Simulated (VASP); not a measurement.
# CaO: energy against volume

CaO (rock salt, Fm-3m, 13.140 Å³/atom and stress up to 0.13 GPa in the relaxed cell, cube axes along x, y and z) under an equal strain ε along all three axes. LDA in VASP (plane waves, PAW), 600 eV, 12×12×12 Γ-centred mesh, Gaussian smearing 0.05 eV; ions are relaxed, or left where forces stay under 0.02 eV/Å, within the symmetry of each cell. Against the start cell, which lies near the measured one, the relaxed cell differs by -5.5 % in volume; the values below rest on it.

Here V stands for volume and E for E less E0.

```csv
volume (Å³/atom),E less E0 (meV/atom),pressure (GPa)
11.993,?,?
12.368,21.12,8.77
12.558,11.81,6.31
12.750,5.27,4.01
12.944,1.38,1.87
13.140,0.00,-0.13
13.339,0.98,-1.99
13.539,4.23,-3.72
13.741,9.61,-5.32
13.945,17.05,-6.82
```

The 9 complete rows are fitted with the third-order Birch-Murnaghan form, a cubic in V^(-2/3), E against V. With u = V^(-2/3) - 0.180, the rows have u = 0.006982, 0.005091, 0.003229, 0.001393, -0.000415, -0.002206, -0.003961, -0.005690, -0.007395. Least squares gives E = 0.093 + 409.12·u + 369104·u² + 514844·u³. Residuals (row less fit): 0.002, 0.000, -0.010, -0.001, 0.013, -0.001, -0.002, -0.010, 0.006; standard error 0.009 (degrees of freedom: 5). Its minimum lies at u = -0.000555, so V0 = (0.179445)^(-3/2) = 13.16. There d²E/du² = 736500, so B0 = (4/9) × 13.16^(-7/3) × 736500 × 0.160218 = 128 GPa (the last factor turns the table's units into GPa).

Q: What does the fit predict for E at V = 11.993, and how far is the calculated value from it?

A: u = 0.010860, so E = 0.093 + 409.12 × 0.010860 + 369104 × 0.010860² + 514844 × 0.010860³ = 48.727 meV/atom. The calculation gives 48.61 meV/atom, 0.117 meV/atom below the prediction (0.2 % of the range of E in the table). The row lies outside the fitted rows, so this is an extrapolation. From the scatter of the fitted rows alone, a prediction at this place has a standard error of 0.044 meV/atom, so the miss is 2.7 times that. The fit uses the volumes as rounded in the table, and that rounding accounts for part of both the scatter and the miss.

Other structures, which can take over under pressure, weren't tried. The same form fitted to the pressure column gives B0' = 4.4. Rows are the converged runs of the series near zero and its far end; series whose fitted rows scatter by over a few per cent of the range, as at a crossing or softening among them, aren't shown in this form.
